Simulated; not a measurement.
# C/BN (001) superlattice on BN, mixed-cation interfaces in a 1x2 pattern

A (001) superlattice of 6 double layers of C and 6 of BN (both in the zinc blende type), in-plane lattice that of BN; at each interface one plane holds the two cations half and half, in a 1x2 pattern; the cell holds B12C24N12.

Method: PBE (plane waves to 420 eV, PAW). Spin–orbit coupling is left out; PBE gaps are too small against experiment. Its k-point mesh 9×5×1, Fermi–Dirac width 0.01 eV.

- period = 21.57 Å
- in-plane lattice vector = 2.563 Å
- PBE gap of the superlattice over the mesh and listed points off it = 2.11 eV

```yaml
crystal:
  lattice:
    - [2.56304, 0.00000, 0.00000]
    - [0.00000, 5.12608, 0.00000]
    - [0.00000, 0.00000, 21.57179]
  atoms:
    - { symbol: B, position: [0.00000, 0.00000, 0.99990] }
    - { symbol: C, position: [0.00000, 0.50000, 0.99777] }
    - { symbol: C, position: [0.50000, 0.00000, 0.04105] }
    - { symbol: C, position: [0.50000, 0.50000, 0.03926] }
    - { symbol: C, position: [0.50000, 0.24930, 0.08140] }
    - { symbol: C, position: [0.50000, 0.75070, 0.08140] }
    - { symbol: C, position: [0.00000, 0.25236, 0.12270] }
    - { symbol: C, position: [0.00000, 0.74764, 0.12270] }
    - { symbol: C, position: [0.00000, 0.00000, 0.16359] }
    - { symbol: C, position: [0.00000, 0.50000, 0.16424] }
    - { symbol: C, position: [0.50000, 0.00000, 0.20493] }
    - { symbol: C, position: [0.50000, 0.50000, 0.20541] }
    - { symbol: C, position: [0.50000, 0.24935, 0.24641] }
    - { symbol: C, position: [0.50000, 0.75065, 0.24641] }
    - { symbol: C, position: [0.00000, 0.24941, 0.28766] }
    - { symbol: C, position: [0.00000, 0.75059, 0.28766] }
    - { symbol: C, position: [0.00000, 0.00000, 0.32932] }
    - { symbol: C, position: [0.00000, 0.50000, 0.32850] }
    - { symbol: C, position: [0.50000, 0.00000, 0.37078] }
    - { symbol: C, position: [0.50000, 0.50000, 0.36951] }
    - { symbol: C, position: [0.50000, 0.25334, 0.41138] }
    - { symbol: C, position: [0.50000, 0.74666, 0.41138] }
    - { symbol: C, position: [0.00000, 0.25400, 0.45274] }
    - { symbol: C, position: [0.00000, 0.74600, 0.45274] }
    - { symbol: B, position: [0.00000, 0.00000, 0.49572] }
    - { symbol: C, position: [0.00000, 0.50000, 0.49183] }
    - { symbol: N, position: [0.50000, 0.00000, 0.53865] }
    - { symbol: N, position: [0.50000, 0.50000, 0.53511] }
    - { symbol: B, position: [0.50000, 0.24614, 0.57846] }
    - { symbol: B, position: [0.50000, 0.75386, 0.57846] }
    - { symbol: N, position: [0.00000, 0.25252, 0.62049] }
    - { symbol: N, position: [0.00000, 0.74748, 0.62049] }
    - { symbol: B, position: [0.00000, 0.00000, 0.66220] }
    - { symbol: B, position: [0.00000, 0.50000, 0.66272] }
    - { symbol: N, position: [0.50000, 0.00000, 0.70421] }
    - { symbol: N, position: [0.50000, 0.50000, 0.70479] }
    - { symbol: B, position: [0.50000, 0.24933, 0.74647] }
    - { symbol: B, position: [0.50000, 0.75067, 0.74647] }
    - { symbol: N, position: [0.00000, 0.24891, 0.78850] }
    - { symbol: N, position: [0.00000, 0.75109, 0.78850] }
    - { symbol: B, position: [0.00000, 0.00000, 0.83099] }
    - { symbol: B, position: [0.00000, 0.50000, 0.82995] }
    - { symbol: N, position: [0.50000, 0.00000, 0.87355] }
    - { symbol: N, position: [0.50000, 0.50000, 0.87149] }
    - { symbol: B, position: [0.50000, 0.25444, 0.91450] }
    - { symbol: B, position: [0.50000, 0.74556, 0.91450] }
    - { symbol: N, position: [0.00000, 0.25868, 0.95603] }
    - { symbol: N, position: [0.00000, 0.74132, 0.95603] }
```
